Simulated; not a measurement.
How far PBE and r2SCAN part for Ag, uniaxial stress, 3 GPa tension along x

The parent structure is Ag in the fcc (Cu type) structure (space group Fm-3m, No. 225; a = 4.1489 Å; relaxed with 0.1 eV smearing). Axes: x, y, z lie along the cube axes.

(Cell as relaxed with PBE.)

Levels (PAW, earlier PAW set): PBE (420 eV, no spin-orbit coupling); r2SCAN (500 eV, scalar-relativistic without spin-orbit coupling).

Each level relaxes its own structure.

```json
[
 {"base": "volume per atom", "PBE": "17.85 Å³", "r2SCAN": "17.29 Å³"},
 {"base": "lattice parameter a", "PBE": "414.9 pm", "r2SCAN": "410.5 pm"},
 {"base": "band gap", "PBE": "zero", "r2SCAN": "zero"}
]
```

Modification: uniaxial stress, 3 GPa tension along x, with the cell and atoms free to relax against it.

| quantity | PBE | r2SCAN |
|---|---|---|
| energy relative to the base (free energy F) | +9.2 meV/atom | ___ |
| shortest interatomic distance | 286.9 pm | ___ |
| strain response (xx, yy, zz) | (+6.05, −2.22, −2.22) % | ___ |

Question: What does r2SCAN give?

Answer: 
- energy relative to the base (free energy F), r2SCAN: +8.3 meV/atom
- shortest interatomic distance, r2SCAN: 284.4 pm
- strain response (xx, yy, zz), r2SCAN: (+5.49, −2.03, −2.03) %

PBE's energy relative to the base lies 0.9 meV/atom above r2SCAN's; PBE's shortest interatomic distance lies 2.5 pm above r2SCAN's (0.9 %). Neither level is exact; r2SCAN is the comparison here, not a measurement.

Stability under load was not tested beyond the relaxation.
